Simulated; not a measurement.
Consider ZnAu in the CsCl type structure (space group Pm-3m, No. 221; a = 3.187 Å; relaxed with 0.1 eV smearing). Axes: x, y, z lie along the cube axes.

The values are results of PBE, PAW, 420 eV (no spin-orbit coupling), not measurements.

It is then changed as follows: biaxial strain −2.50 %, plane normal [111], relaxed out of plane (Cartesian); in-plane vectors clamped, the third vector and the atoms free.

Task: What happens to the out-of-plane strain and energy relative to the base?

Result: The out-of-plane strain is +3.01 %; the energy goes up by 11 meV/atom.

Stability against distortions was not tested.
